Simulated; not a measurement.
# ZrS2: energy against strain

ZrS2 (1T layered, P-3m1, 21.814 Å³/atom at rest, c along z) under a strain ε along a direction in the basal plane (axis x), the other axes held. PBE-D3(BJ) in a plane-wave DFT program (PAW, default set), 420 eV, 10×10×6 Γ-centred mesh, Fermi-Dirac smearing 0.05 eV; ions are relaxed within the symmetry of each cell.

Here s stands for strain and y for E less E0.

| strain (%) | E less E0 (meV/atom) |
|---|---|
| -1.50 | 2.16 |
| -1.00 | 0.95 |
| -0.50 | 0.24 |
| 0.00 | 0.00 |
| 0.50 | 0.23 |
| 1.00 | 0.92 |
| 1.50 | 2.04 |
| 3.00 | ? |

Fit y against s with a parabola, and predict the withheld value at s = 3.00.

Least squares gives y = 0.001 - 0.0307·s + 0.9329·s². Residuals (row less fit): 0.014, -0.015, -0.010, -0.001, 0.011, 0.017, -0.014; standard error 0.017 (degrees of freedom: 4). Twice the quadratic coefficient over the volume, 2 × 0.9329 meV × 10⁴ × 0.1602 / 21.814 Å³, is the elastic constant C11 = 137 ± 1.1 GPa. At the withheld row, y = 0.001 - 0.0307 × 3.0 + 0.9329 × 3.0² = 8.305 meV/atom. The calculation gives 7.94 meV/atom, 0.365 meV/atom below the prediction (4.6 % of the calculated value). The row lies outside the fitted rows, so this is an extrapolation. From the scatter of the fitted rows alone, a prediction at this place has a standard error of 0.063 meV/atom, so the miss is 5.8 times that.

One order more, fitted to all 13 runs of the series, follows each within 0.01, so the miss is the next term of a smooth law. Rows are the converged runs of the series near zero and its far end; series whose fitted rows scatter by over a few per cent of the range, as at a crossing or softening among them, aren't shown in this form. Most that stay on the fit to the last digits aren't either.
